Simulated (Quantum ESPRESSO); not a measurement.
**Quantum ESPRESSO run on K3GaF6 (Fm-3m, 10 atoms in the cell): self-consistent single point**

Method: PBEsol, PseudoDojo standard norm-conserving (PBESOL) pseudopotentials (plane waves; Quantum ESPRESSO 7.5).

This input was run:

```fortran
&CONTROL
 calculation = 'scf'
 prefix = 'pwscf'
 outdir = './tmp'
 pseudo_dir = './'
 tprnfor = .true.
 tstress = .true.
/
&SYSTEM
 ibrav = 0
 nat = 10
 ntyp = 3
 ecutwfc = 85
 occupations = 'smearing'
 smearing = 'gauss'
 degauss = 0.019992
/
&ELECTRONS
 conv_thr = 1e-10
 mixing_beta = 0.4
/
ATOMIC_SPECIES
K     39.0983  K.upf
Ga    69.7230  Ga.upf
F     18.9984  F.upf
CELL_PARAMETERS {bohr}
   0.0000000000     7.9980201581     7.9980201581
   7.9980201581     0.0000000000     7.9980201581
   7.9980201581     7.9980201581     0.0000000000
ATOMIC_POSITIONS {crystal}
K     0.2500000000    0.2500000000    0.2500000000
K     0.7500000000    0.7500000000    0.7500000000
K     0.0000000000    0.0000000000    0.0000000000
Ga    0.5000000000    0.5000000000    0.5000000000
F     0.7098000000    0.2902000000    0.2902000000
F     0.2902000000    0.7098000000    0.2902000000
F     0.2902000000    0.7098000000    0.7098000000
F     0.7098000000    0.2902000000    0.7098000000
F     0.2902000000    0.2902000000    0.7098000000
F     0.7098000000    0.7098000000    0.2902000000
K_POINTS {automatic}
7 7 7  0 0 0
```

Output (repeated stretches shortened):

```
     Message from routine setup:
     using ibrav=0 with symmetry is DISCOURAGED, use correct ibrav instead
     G-vector sticks info
     --------------------
     sticks:   dense  smooth     PW     G-vecs:    dense   smooth      PW
     Sum        3001    3001    835               108427   108427   15665

     bravais-lattice index     =            0
     lattice parameter (alat)  =      11.3109  a.u.
     unit-cell volume          =    1023.2399 (a.u.)^3
     number of atoms/cell      =           10
     number of atomic types    =            3
     number of electrons       =        82.00
     number of Kohn-Sham states=           49
     kinetic-energy cutoff     =      85.0000  Ry
     charge density cutoff     =     340.0000  Ry
     scf convergence threshold =      1.0E-10
     mixing beta               =       0.4000
     number of iterations used =            8  plain     mixing
     Exchange-correlation= PBESOL
                           (   1   4  10   8   0   0   0)

     crystal axes: (cart. coord. in units of alat)
               a(1) = (   0.000000   0.707107   0.707107 )
               a(2) = (   0.707107   0.000000   0.707107 )
               a(3) = (   0.707107   0.707107   0.000000 )

     reciprocal axes: (cart. coord. in units 2 pi/alat)
               b(1) = ( -0.707107  0.707107  0.707107 )
               b(2) = (  0.707107 -0.707107  0.707107 )
               b(3) = (  0.707107  0.707107 -0.707107 )

     ./K.upf
     Pseudo is Norm-conserving + core correction, Zval =  9.0
     Using radial grid of 2250 points,  6 beta functions with:

     ./Ga.upf
     Pseudo is Norm-conserving + core correction, Zval = 13.0
     Using radial grid of 1902 points,  6 beta functions with:

     ./F.upf
     Pseudo is Norm-conserving + core correction, Zval =  7.0
     Using radial grid of  832 points,  5 beta functions with:

     atomic species   valence    mass     pseudopotential
     K                 9.00    39.09830     K ( 1.00)
     Ga               13.00    69.72300     Ga( 1.00)
     F                 7.00    18.99840     F ( 1.00)

     48 Sym. Ops., with inversion, found

   Cartesian axes

     site n.     atom                  positions (alat units)
         1        K      tau(   1) = (   0.3535534   0.3535534   0.3535534  )
         2        K      tau(   2) = (   1.0606602   1.0606602   1.0606602  )
         3        K      tau(   3) = (   0.0000000   0.0000000   0.0000000  )
         4        Ga     tau(   4) = (   0.7071068   0.7071068   0.7071068  )
         5        F      tau(   5) = (   0.4104048   0.7071068   0.7071068  )
         6        F      tau(   6) = (   0.7071068   0.4104048   0.7071068  )
         7        F      tau(   7) = (   1.0038088   0.7071068   0.7071068  )
         8        F      tau(   8) = (   0.7071068   1.0038088   0.7071068  )
         9        F      tau(   9) = (   0.7071068   0.7071068   0.4104048  )
        10        F      tau(  10) = (   0.7071068   0.7071068   1.0038088  )

     number of k points=    20  Gaussian smearing, width (Ry)=  0.0200
                       cart. coord. in units 2pi/alat
        k(    1) = (   0.0000000   0.0000000   0.0000000), wk =   0.0058309
        k(    2) = (   0.1010153   0.1010153  -0.1010153), wk =   0.0466472
        k(    3) = (   0.2020305   0.2020305  -0.2020305), wk =   0.0466472
   [... 17 lines left out ...]

     Dense  grid:   108427 G-vectors     FFT dimensions: (  72,  72,  72)

     Initial potential from superposition of free atoms

     starting charge      81.9406, renormalised to      82.0000

     Self-consistent Calculation

     iteration #  1     ecut=    85.00 Ry     beta= 0.40
     Davidson diagonalization with overlap
     ethr =  1.00E-02,  avg # of iterations =  6.2

     total energy              =    -628.13774933 Ry
     estimated scf accuracy    <       0.99963393 Ry

     iteration #  2     ecut=    85.00 Ry     beta= 0.40
     Davidson diagonalization with overlap
     ethr =  1.22E-03,  avg # of iterations =  2.5

     total energy              =    -628.34695413 Ry
     estimated scf accuracy    <       0.04190917 Ry

     iteration #  3     ecut=    85.00 Ry     beta= 0.40
     Davidson diagonalization with overlap
     c_bands:  1 eigenvalues not converged
     c_bands:  1 eigenvalues not converged
     ethr =  5.11E-05,  avg # of iterations = 12.1

     total energy              =    -628.34884353 Ry
     estimated scf accuracy    <       0.01431444 Ry

   [... 6 blocks of this kind left out ...]

     iteration # 10     ecut=    85.00 Ry     beta= 0.40
     Davidson diagonalization with overlap
     ethr =  3.05E-12,  avg # of iterations =  2.0

     total energy              =    -628.35050382 Ry
     estimated scf accuracy    <          5.8E-10 Ry

     iteration # 11     ecut=    85.00 Ry     beta= 0.40
     Davidson diagonalization with overlap
     ethr =  7.07E-13,  avg # of iterations =  2.0

     End of self-consistent calculation

          k = 0.0000 0.0000 0.0000 ( 13539 PWs)   bands (ev):

   -23.9299 -23.9037 -22.8217 -18.2361 -17.4132 -17.4132 -17.4132 -17.2946
   -17.2946  -7.8096  -7.8096  -7.8096  -7.6575  -7.6575  -7.4783  -7.4783
    -7.4783  -7.4734  -7.4734  -7.4734  -6.4984  -6.4984  -6.4984  -2.5468
    -0.3133  -0.3133  -0.3133   0.6291   0.6291   0.6291   1.6639   1.6639
     1.6639   1.7881   1.7881   1.7881   2.0001   2.0001   2.3866   2.3866
     2.3866   8.8798  11.7405  11.7405  12.5562  12.5562  12.5562  12.7789
    12.7789

          k = 0.1010 0.1010-0.1010 ( 13575 PWs)   bands (ev):

   -23.9281 -23.9046 -22.8218 -18.2454 -17.4096 -17.4096 -17.4066 -17.2987
   -17.2987  -7.8050  -7.8050  -7.7972  -7.6915  -7.6915  -7.4800  -7.4757
    -7.4757  -7.4620  -7.4620  -7.4602  -6.5214  -6.4638  -6.4638  -2.4715
    -0.3742  -0.3584  -0.3584   0.6221   0.6475   0.6475   1.6278   1.6278
     1.6771   1.6954   1.7423   1.7423   2.0814   2.0814   2.3632   2.3632
     2.3714   9.1132  11.8502  11.8502  12.4858  12.6373  12.6373  12.7319
    12.7988

   [... 18 blocks of this kind left out ...]

     the Fermi energy is     5.5424 ev

!    total energy              =    -628.35050382 Ry
     estimated scf accuracy    <          3.6E-11 Ry
     smearing contrib. (-TS)   =      -0.00000000 Ry
     internal energy E=F+TS    =    -628.35050382 Ry

     The total energy is F=E-TS. E is the sum of the following terms:
     one-electron contribution =    -338.44467145 Ry
     hartree contribution      =     218.75172583 Ry
     xc contribution           =    -145.53074172 Ry
     ewald contribution        =    -363.12681648 Ry

     convergence has been achieved in  11 iterations

     Forces acting on atoms (cartesian axes, Ry/au):

     atom    1 type  1   force =     0.00000000    0.00000000    0.00000000
     atom    2 type  1   force =     0.00000000   -0.00000000   -0.00000000
     atom    3 type  1   force =     0.00000000    0.00000000    0.00000000
     atom    4 type  2   force =     0.00000000    0.00000000    0.00000000
     atom    5 type  3   force =    -0.11183415    0.00000000   -0.00000000
     atom    6 type  3   force =     0.00000000   -0.11183415    0.00000000
     atom    7 type  3   force =     0.11183415    0.00000000    0.00000000
     atom    8 type  3   force =    -0.00000000    0.11183415    0.00000000
     atom    9 type  3   force =     0.00000000   -0.00000000   -0.11183415
     atom   10 type  3   force =    -0.00000000    0.00000000    0.11183415

     Total force =     0.273937     Total SCF correction =     0.000017

          total   stress  (Ry/bohr**3)                   (kbar)     P=      111.60
   0.00075866   0.00000000  -0.00000000          111.60        0.00       -0.00
   0.00000000   0.00075866   0.00000000            0.00      111.60        0.00
  -0.00000000   0.00000000   0.00075866           -0.00        0.00      111.60

   JOB DONE.
```

The run converged in 11 iterations.

The starting cell comes from a database of published, mostly measured structures (it also holds non-ambient and calculated ones), without a prior relaxation at this level. Its lattice was rescaled by a random factor within 2.5 % of one. Forces in this geometry exceed 1 eV/Å and push the F atoms away from Ga. The pressure of about 11 GPa holds for these unrelaxed positions: the compressed Ga–F bonds add to it, so it doesn't by itself tell how far the cell is from its equilibrium volume.

Cost on one core of a shared machine: roughly 5 min.
